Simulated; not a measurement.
A computed series for SnS: thickness series

Take SnS in the rock salt structure (space group Fm-3m, No. 225; a = 5.7437 Å) as the base. Axes: x, y, z lie along the cube axes.

Free-standing slabs (2 atom(s) a layer) normal to the z axis with 15 Å of vacuum; in-plane cell held at bulk.

Level of theory: plane-wave PAW DFT at the PBEsol level (unnamed code 420 eV), scalar-relativistic without spin-orbit coupling.

Notes on the quantities. excess energy per area of both faces: slab less bulk energy over the cell's area; not simply twice a surface energy, since layers in the relaxed slabs pair up while the bulk reference stays undistorted rock salt; uncertain by up to 0.1 J/m²; band gap: uncertain: the edges found look like a band crossing or inverted bands; the base alone.

| case | excess energy per area of both faces | thickness between the outermost nuclei | band gap | shortest interatomic distance |
|---|---|---|---|---|
| base | – | – | 0.30 eV | 5.427 bohr |
| 1 layer | – | – | zero | 5.427 bohr |
| 2 layers | 0.20 J/m² | 2.82 Å | 1.22 eV | 4.825 bohr |
| 3 layers | 0.59 J/m² | 5.55 Å | 0.22 eV | 5.197 bohr |
| 4 layers | 0.25 J/m² | 8.81 Å | 0.92 eV | 4.872 bohr |
| 5 layers | 0.5 J/m² | 11.33 Å | zero | 5.055 bohr |
| 6 layers | [?] | 14.66 Å | 0.66 eV | [?] |
| 7 layers | 0.4 J/m² | 17.16 Å | zero | 5.005 bohr |

**Question.** Some entries are withheld; estimate them.

**Answer.** 
- 6 layers, excess energy per area of both faces: 0.28 J/m²
- 6 layers, shortest interatomic distance: 4.905 bohr

The excess energy carries the mismatch between the slab's and the bulk's meshes. The slabs' atoms were relaxed within the starting symmetry: slabs with an odd number of layers keep a mirror plane through the middle layer, which holds that layer in place, while even ones are free to pair up their layers. Stability against distortions that break the symmetry was not tested, so the odd–even swing may partly come from this constraint. The final runs are not spin-polarised. Gaps under 0.05 eV, about the width of the smearing, are given as zero. The zero or small gap of SnS can change with the level of theory.
